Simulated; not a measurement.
A self-consistent single point of LuAu2 (I4mm, 3 atoms in the cell) with the unnamed code.

Computed with LDA (PW92), default PAW files made with PBE (plane waves; the unnamed code).

The change in words: lattice scaled by 0.98; basis.ecutrho_ratio: default → 2. Reference geometry:
```
LuAu2
1.0
   -1.83158     1.83158     4.47095
    1.83158    -1.83158     4.47095
    1.83158     1.83158    -4.47095
Lu Au
1 2
Direct
  0.00559   0.00559   0.00000
  0.66394   0.66394   0.00000
  0.33606   0.33606   0.00000
```

Reference input (self-consistent single point, DFT, LDA (PW92), plane waves, default PAW files made with PBE): basis.ecutwfc = 420 eV; kpoints.mp_grid.grid = 9 9 9; hamiltonian.xc = lda; hamiltonian.pseudopotentials = {kind: paw} (the program's default PAW files); scf.occupations.method = gaussian; scf.occupations.width = 0.1 eV. This run's input differs from it in these lines:

Unnamed-code input:
```diff
@@ -3,5 +3,5 @@
   lattice:
-    - [-1.831582, 1.831582, 4.470949]
-    - [1.831582, -1.831582, 4.470949]
-    - [1.831582, 1.831582, -4.470949]
+    - [-1.794950, 1.794950, 4.381530]
+    - [1.794950, -1.794950, 4.381530]
+    - [1.794950, 1.794950, -4.381530]
   atoms:
@@ -12,2 +12,3 @@
   ecutwfc: 420.0
+  ecutrho_ratio: 2
 kpoints:
```

The program printed (abridged):

```
SCF iter   1: F=—  HF=-40225.605563 eV  |F-HF|=—  |Δ(HF+E_count)|=         —  Δρ=5.82e-3  dr2=1.52e-2  ethr=1.77e-3  ⟨swp⟩=5.7  Hψ=13203  notcnv=0
all-band conjugate gradients solve this SCF's bands
preconditioner: auto → Kerker (q_TF=auto, 2.779 Å⁻¹)
SCF iter   2: F=—  HF=-40225.601262 eV  |F-HF|=—  |Δ(HF+E_count)|=   4.30e-3  Δρ=2.96e-3  dr2=3.26e-3  ethr=2.41e-5  ⟨swp⟩=2.1  Hψ=5960  notcnv=0  defer=15
   [... lines left out ...]
SCF iter   4: F=—  HF=-40225.600545 eV  |F-HF|=—  |Δ(HF+E_count)|=   2.57e-4  Δρ=6.01e-4  dr2=1.53e-4  ethr=5.08e-7  ⟨swp⟩=3.0  Hψ=5682  notcnv=0  defer=15
SCF iter   5: F=—  HF=-40225.600499 eV  |F-HF|=—  |Δ(HF+E_count)|=   4.59e-5  Δρ=1.75e-4  dr2=2.22e-5  ethr=2.43e-7  ⟨swp⟩=2.4  Hψ=5220  notcnv=0  defer=15
SCF iter   6: F=—  HF=-40225.600486 eV  |F-HF|=—  |Δ(HF+E_count)|=   1.31e-5  Δρ=9.40e-5  dr2=4.58e-6  ethr=3.53e-8  ⟨swp⟩=2.2  Hψ=5142  notcnv=0  defer=15
SCF iter   7: F=-40225.600484 eV  HF=-40225.600484 eV  |F-HF|=4.77e-8  |Δ(HF+E_count)|=   1.65e-6  Δρ=1.49e-5  dr2=9.71e-8  ethr=1.59e-10  ⟨swp⟩=12.0  Hψ=23190  notcnv=0
SCF 1 converged in 7 iterations: F = -40225.600484 eV  dr2 = 9.71e-8
Free energy (F): -40225.600484 eV
Internal energy: -40225.595051 eV  (E = F + TS)
E sigma→0 (E₀):  -40225.597768 eV
Entropy (-TS):   -0.005433 eV (-1.811 meV/atom)
Fermi energy:    19.607393 eV
--- Forces (eV/Å), atoms counted from 1 ---
  atom   1  Lu    -0.00000000     0.00000000    -0.40399421
  atom   2  Au     0.00000000    -0.00000000     0.32806762
  atom   3  Au    -0.00000000     0.00000000     0.07618000
--- Stress (GPa, compression-positive) ---
       -0.833818      -0.000000      -0.000000
       -0.000000      -0.833818      -0.000000
       -0.000000      -0.000000      -0.648432
  P = ⅓ Tr σ = -0.7720 GPa (-7.720 kbar)
  The stress holds the Pulay correction, which leaves out the density cutoff's part. Without it, at fixed plane waves, as pw.x and ABINIT print it …
settings of this run that can trade accuracy for cost: basis.ecutrho_ratio < 4. Do not mix this run's numbers with those of runs without the same settings …
```

The run converged in 7 iterations. Against the reference run the free energy drops by 34.8 meV/atom, the pressure goes from -7.95 to -0.77 GPa and the largest force goes from 0.303 to 0.404 eV/Å. The full log also holds: “WARN basis.ecutrho_ratio = 2 (ecutrho = 840 eV) is below the records' recommended cutoff”.

The starting cell comes from a database of computed structures (which also holds hypothetical and non-ambient phases and stackings), without a prior relaxation at this level. Its lattice was rescaled by up to half a per cent. One atom was moved a little off its site on purpose. For this run, on top of that: lattice scaled by 0.98. The unnamed code's pressure includes its estimate of the finite-basis (Pulay) stress. The cutoff lies below the one recommended for these files.
